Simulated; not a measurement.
ZnS under load (space group R3m): band-edge transport data

Input:

```yaml
crystal:
  lattice:
    - [0.01831, 2.67999, 2.67999]
    - [2.67999, 0.01831, 2.67999]
    - [2.67999, 2.67999, 0.01831]
  atoms:
    - { symbol: Zn, position: [0.00065, 0.00065, 0.00065] }
    - { symbol: S, position: [0.24935, 0.24935, 0.24935] }
```

Level of theory: PBE with spin-orbit coupling, rigid bands (plane waves, PAW). Condition of this run: biaxial stress in (111) of 1 GPa (compression positive) (the target of the relaxation). Geometry: cell and atoms relaxed with PBEsol, then loaded as said.

The band gap is 2.22 eV. The electron conductivity mass (300 K, dilute) comes out as 0.191 mₑ, the hole conductivity mass (300 K, dilute) is 0.81 mₑ and the effective density of states N_c (300 K) comes out as 2.0e18 cm⁻³. The effective density of states N_v (300 K) is 3.2e19 cm⁻³ and the density-of-states mass, electrons is 0.185 mₑ. The density-of-states mass, holes comes out as 1.18 mₑ and the Seebeck coefficient, n-type 1e19 cm⁻³, 300 K is -110 μV/K. The Seebeck coefficient, p-type 1e19 cm⁻³, 300 K is 369 μV/K. The best p-type power factor at 300 K for τ = 10 fs (best axis; densities from 1e16 to 1e21 cm⁻³ tried, whether or not they can be reached) is 16.0 μW/(cm·K²) at 3e20 cm⁻³.

Rigid bands; masses and Seebeck coefficients take one relaxation time τ for all states and one kind of carrier; polarons and phonon drag are left out. Geometry: cell and atoms relaxed with PBEsol.
